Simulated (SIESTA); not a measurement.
Worked example: self-consistent single point of the (110) slab of CsI (cut from a parent of space group no. 221; 6 atoms in the cell) in SIESTA.

Level of theory: GGA PBEsol, numerical atomic orbitals DZP, PseudoDojo PBEsol standard norm-conserving potentials (rewritten from UPF to PSML) in SIESTA.

The change in words: vacuum of 7 angstrom (first run: 14 Å). Reference geometry:
```yaml
crystal:
  lattice:
    - [4.55629, 0.00000, 0.00000]
    - [0.00000, 6.44357, 0.00000]
    - [0.00000, 0.00000, 20.44348]
  atoms:
    - { symbol: Cs, position: [0.00000, 0.50000, 0.34241] }
    - { symbol: I, position: [0.50000, 0.00000, 0.34241] }
    - { symbol: Cs, position: [0.00000, 0.00000, 0.50000] }
    - { symbol: I, position: [0.50000, 0.50000, 0.50000] }
    - { symbol: Cs, position: [0.00000, 0.50000, 0.65759] }
    - { symbol: I, position: [0.50000, 0.00000, 0.65759] }
```

Reference input (self-consistent single point, DFT, GGA PBEsol, numerical atomic orbitals DZP, PseudoDojo PBEsol standard norm-conserving potentials (rewritten from UPF to PSML)): XC.functional = GGA; XC.authors = PBEsol; potentials = PseudoDojo PBEsol standard; PAO.BasisSize = DZP; PAO.EnergyShift = 0.01 Ry; MeshCutoff = 300 Ry; kgrid.MonkhorstPack = 5 4 1; OccupationFunction = FD; ElectronicTemperature = 116.05 K; MaxSCFIterations = 150; SCF.Mixer.Method = Pulay; SCF.Mixer.Weight = 0.2. This run's input differs from it in these lines:

```diff
@@ -14,3 +14,3 @@
      0.000000000    1.414213538    0.000000000
-     0.000000000    0.000000000    4.486870678
+     0.000000000    0.000000000    2.950536511
 %endblock LatticeVectors
@@ -18,8 +18,8 @@
 %block AtomicCoordinatesAndAtomicSpecies
-     0.000000000    0.500000000    0.342407000  1
-     0.500000000    0.000000000    0.342407000  2
-     0.000000000    0.000000000    0.499998000  1
-     0.500000000    0.500000000    0.499998000  2
-     0.000000000    0.500000000    0.657593000  1
-     0.500000000    0.000000000    0.657593000  2
+     0.000000000    0.500000000    0.260349000  1
+     0.500000000    0.000000000    0.260349000  2
+     0.000000000    0.000000000    0.499997000  1
+     0.500000000    0.500000000    0.499997000  2
+     0.000000000    0.500000000    0.739651000  1
+     0.500000000    0.000000000    0.739651000  2
 %endblock AtomicCoordinatesAndAtomicSpecies
```

Log, with long lists cut:

```
        iscf     Eharris(eV)        E_KS(eV)     FreeEng(eV)     dDmax    Ef(eV) dHmax(eV)
   scf:    1    -2970.238815    -2965.617494    -2965.617494  0.633389 -5.425198  2.466289
   scf:    2    -2966.275336    -2965.960994    -2965.960994  0.028726 -3.223504  1.755494
   scf:    3    -2966.398687    -2966.227872    -2966.227872  0.050817 -3.810859  0.366379
   scf:    4    -2966.243796    -2966.237187    -2966.237187  0.012742 -3.954456  0.122823
   scf:    5    -2966.238204    -2966.237938    -2966.237938  0.003949 -3.993287  0.065967
   scf:    6    -2966.238836    -2966.238552    -2966.238552  0.006116 -4.026199  0.017183
   scf:    7    -2966.238598    -2966.238579    -2966.238579  0.001372 -4.019461  0.005002
   scf:    8    -2966.238580    -2966.238580    -2966.238580  0.000700 -4.017514  0.002903
   scf:    9    -2966.238581    -2966.238580    -2966.238580  0.000056 -4.017021  0.000295
SCF Convergence by DM+H criterion
max |DM_out - DM_in|         :     0.0000560511
max |H_out - H_in|      (eV) :     0.0002954018
SCF cycle converged after 9 iterations

Using DM_out to compute the final energy and forces

siesta: E_KS(eV) =            -2966.2386

siesta: E_KS - E_eggbox =     -2966.2386

siesta: Atomic forces (eV/Ang):
     1   -0.000000   -0.000000    0.012256
     2   -0.000000    0.000000   -0.000121
     3    0.000000   -0.000000    0.000051
     4    0.000000    0.000000    0.000040
     5    0.000000    0.000000   -0.012298
     6    0.000000    0.000000    0.000075
   Tot    0.000000   -0.000000    0.000003
   Max    0.012298
   Res    0.004092    sqrt( Sum f_i^2 / 3N )
   Max    0.012298    constrained

   [... lines left out ...]
siesta: FreeEng =     -2966.238580
siesta: Cell volume =        394.684489 Ang**3
siesta:          -4.19372372         -4.08753789  kBar
   [... lines left out ...]
              0.005   0.002   0.004   0.003   0.004

mulliken: Qtot =       48.000

Mulliken Atomic Populations:
Atom #   charge [q] valence [e]  Species
     1     0.277531    8.722469  Cs
     2    -0.172443    7.172443  I
     3    -0.057938    9.057938  Cs
     4    -0.152237    7.152237  I
     5     0.277525    8.722475  Cs
     6    -0.172439    7.172439  I
 Total     0.000000
```

The run converged in 9 iterations. Against the reference run the free energy falls by 1.7 meV/atom, the largest force goes from 0.041 to 0.012 eV/Å and the gap on the mesh goes from 3.104 to 2.759 eV.

The starting cell has typed, rounded lattice constants, without a prior relaxation at this level. The slab is cut from that crystal, and its faces are unrelaxed. Its lattice was rescaled by up to half a per cent. Spin-orbit coupling is off. Spin polarisation is off, though cut faces can carry moments; a gap of a slab can lie between surface states. Values carry the incompleteness of an atom-centred basis. The basis of the alkali or alkaline-earth atoms may lack their empty d shell, which can raise the gap.
